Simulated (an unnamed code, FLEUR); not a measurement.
An unnamed-code input for a self-consistent single point of MgCu4Sn (F-43m, 6 atoms in the cell) (DFT, PBEsol, plane waves, PAW files made with PBE):

Unnamed-code input:
```yaml
# MgCu4Sn
crystal:
  lattice:
    - [0.000000, 3.381368, 3.381368]
    - [3.381368, 0.000000, 3.381368]
    - [3.381368, 3.381368, 0.000000]
  atoms:
    - { symbol: Mg, position: [0.750000, 0.750000, 0.750000] }
    - { symbol: Cu, position: [0.873500, 0.375500, 0.375500] }
    - { symbol: Cu, position: [0.375500, 0.375500, 0.873500] }
    - { symbol: Cu, position: [0.375500, 0.873500, 0.375500] }
    - { symbol: Cu, position: [0.375500, 0.375500, 0.375500] }
    - { symbol: Sn, position: [0.000000, 0.000000, 0.000000] }
kpoints:
  mp_grid:
    grid: [9, 9, 9]
hamiltonian:
  xc: pbesol
  pseudopotentials:
    paw: { folder: ./paw }
    kind: paw
scf:
  occupations:
    method: fermi_dirac
    width: 0.1 eV
output:
  forces: true
  eigenvalues: true
  stress: true
```

Translate this input to FLEUR.

One input that does it, except for the stress, which it doesn't compute (others would too). `l_f="T"` asks for the forces. It also makes FLEUR generate new displacements at the end, so for a single point stop after this run:

Input of the input generator:

```
MgCu4Sn crystal
&input film=f /
-0.0000000000 6.3898594466 6.3898594466
6.3898594466 -0.0000000000 6.3898594466
6.3898594466 6.3898594466 -0.0000000000
1.0
1.0 1.0 1.0

6
12 0.7500000000 0.7500000000 0.7500000000
29 0.8735000000 0.3755000000 0.3755000000
29 0.3755000000 0.3755000000 0.8735000000
29 0.3755000000 0.8735000000 0.3755000000
29 0.3755000000 0.3755000000 0.3755000000
50 0.0000000000 -0.0000000000 0.0000000000

&comp jspins=1 /
&exco xctyp='PBEs' /
&kpt div1=9 div2=9 div3=9 /
&end /
```

```xml
<?xml version="1.0" encoding="UTF-8" standalone="no"?>
<fleurInput fleurInputVersion="0.39">
   <comment>
      MgCu4Sn crystal                                                                                     
   </comment>
   <calculationSetup>
      <cutoffs Kmax="3.8" Gmax="11.4" GmaxXC="11.4" numbands="0"/>
      <scfLoop itmax="60" minDistance="0.00001" maxIterBroyd="15" imix="Anderson" alpha="0.05" precondParam="0.0" spinf="2.0"/>
      <coreElectrons ctail="T" frcor="F" kcrel="0" coretail_lmax="0"/>
      <xcFunctional name="PBEs" relativisticCorrections="F"/>
      <magnetism jspins="1"/>
      <soc l_soc="F" theta="0.0" phi="0.0" spav="F"/>
      <expertModes spex="0" secvar="F"/>
      <geometryOptimization l_f="T" forcealpha="1.0" forcemix="BFGS" epsdisp="0.00001" epsforce="0.00001"/>
      <ldaU l_linMix="F" mixParam="0.05" spinf="1.0"/>
   </calculationSetup>
   <cell>
      <bzIntegration valenceElectrons="68.0" mode="hist" fermiSmearingEnergy="0.00367493">
         <kPointListSelection listName="default-1"/>
         <!-- k-points included here -->
         <xi:include xmlns:xi="http://www.w3.org/2001/XInclude" href="kpts.xml"> </xi:include>
      </bzIntegration>
      <!-- symmetry operations included here -->
      <xi:include xmlns:xi="http://www.w3.org/2001/XInclude" href="sym.xml"> </xi:include>
      <bulkLattice scale="1.0">
         <bravaisMatrix>
            <row-1>    0.0000000000000000     6.3898594466000000     6.3898594466000000</row-1>
            <row-2>    6.3898594466000000     0.0000000000000000     6.3898594466000000</row-2>
            <row-3>    6.3898594466000000     6.3898594466000000     0.0000000000000000</row-3>
         </bravaisMatrix>
      </bulkLattice>
   </cell>
   <atomSpecies>
      <species name="Magnesium (Mg)" element="Mg" atomicNumber="12">
         <mtSphere radius="2.63" gridPoints="925" logIncrement="0.013"/>
         <atomicCutoffs lmax="10" lnonsphr="8"/>
         <electronConfig flipSpins="F">
            <coreConfig>(1s1/2)</coreConfig>
            <valenceConfig>(2s1/2) (2p1/2) (2p3/2) (3s1/2)</valenceConfig>
         </electronConfig>
         <energyParameters s="3" p="3" d="3" f="4"/>
         <lo type="SCLO" l="0" n="2" eDeriv="0"/>
         <lo type="SCLO" l="1" n="2" eDeriv="0"/>
      </species>
      <species name="Copper (Cu)" element="Cu" atomicNumber="29">
         <mtSphere radius="2.10" gridPoints="741" logIncrement="0.017"/>
         <atomicCutoffs lmax="8" lnonsphr="6"/>
         <electronConfig flipSpins="F">
            <coreConfig>(1s1/2) (2s1/2) (2p1/2) (2p3/2) (3s1/2) (3p1/2) (3p3/2)</coreConfig>
            <valenceConfig>(4s1/2) (3d3/2) (3d5/2)</valenceConfig>
            <stateOccupation state="(4s1/2)" spinUp="0.5" spinDown="0.5"/>
         </electronConfig>
         <energyParameters s="4" p="4" d="3" f="4"/>
         <lo type="HELO" l="2" n="4" eDeriv="0"/>
      </species>
      <species name="Tin (Sn)" element="Sn" atomicNumber="50">
         <mtSphere radius="2.63" gridPoints="925" logIncrement="0.014"/>
         <atomicCutoffs lmax="10" lnonsphr="8"/>
         <electronConfig flipSpins="F">
            <coreConfig>(1s1/2) (2s1/2) (2p1/2) (2p3/2) (3s1/2) (3p1/2) (3p3/2) (4s1/2) (3d3/2) (3d5/2) (4p1/2) (4p3/2)</coreConfig>
            <valenceConfig>(5s1/2) (4d3/2) (4d5/2) (5p1/2) (5p3/2)</valenceConfig>
            <stateOccupation state="(5p1/2)" spinUp="0.3333333333333" spinDown="0.3333333333333"/>
            <stateOccupation state="(5p3/2)" spinUp="0.6666666666667" spinDown="0.6666666666667"/>
         </electronConfig>
         <energyParameters s="5" p="5" d="5" f="4"/>
         <lo type="SCLO" l="2" n="4" eDeriv="0"/>
      </species>
   </atomSpecies>
   <atomGroups>
      <atomGroup species="Magnesium (Mg)">
         <relPos label="                   1">-1.000/4.000 -1.000/4.000 -1.000/4.000</relPos>
         <force calculate="T" relaxXYZ="TTT"/>
      </atomGroup>
      <atomGroup species="Copper (Cu)">
         <relPos label="                   2">-.1265000000 .3755000000 .3755000000</relPos>
         <relPos label="                   3">.3755000000 .3755000000 -.1265000000</relPos>
         <relPos label="                   4">.3755000000 -.1265000000 .3755000000</relPos>
         <relPos label="                   5">.3755000000 .3755000000 .3755000000</relPos>
         <force calculate="T" relaxXYZ="TTT"/>
      </atomGroup>
      <atomGroup species="Tin (Sn)">
         <relPos label="                   6">.0000000000 .0000000000 .0000000000</relPos>
         <force calculate="T" relaxXYZ="TTT"/>
      </atomGroup>
   </atomGroups>
   <output dos="F" band="F" slice="F">
      <checks vchk="F" cdinf="F"/>
      <bandDOS minEnergy="-.5*Htr" maxEnergy="0.5*Htr" sigma="0.015" storeEVData="T"/>
      <vacuumDOS vacdos="F" integ="F" star="F" nstars="0" locx1="0.0" locy1="0.0" locx2="0.0" locy2="0.0" nstm="0" tworkf="0.0"/>
      <unfoldingBand unfoldBand="F" supercellX="1" supercellY="1" supercellZ="1"/>
      <plotting iplot="0" polar="F">
         <plot TwoD="T" vec1="  1.0  0.0  0.0" vec2="  0.0  1.0  0.0" vec3="  0.0  0.0  1.0" zero="  0.0  0.0  0.0" file="plot"/>
      </plotting>
      <chargeDensitySlicing numkpt="0" minEigenval="0.0" maxEigenval="0.0" nnne="0" pallst="F"/>
      <specialOutput eonly="F"/>
      <magneticCircularDichroism mcd="F" energyLo="-10.0" energyUp="0.0"/>
   </output>
  <!-- We include the file relax.xml here to enable relaxations (see documentation) -->
  <xi:include xmlns:xi="http://www.w3.org/2001/XInclude" href="relax.xml"> <xi:fallback/> </xi:include>
</fleurInput>
```

Basis, cutoffs, solver keys and any potentials are the target program's own. This input uses DFT, PBEsol, all-electron FLAPW (FLEUR), scalar-relativistic valence.

The starting cell comes from a database of computed structures (which also holds hypothetical and non-ambient phases and stackings), without a prior relaxation at this level. Its lattice was rescaled by a random factor within 2.5 % of one. For this run, on top of that: lattice scaled by 0.98.
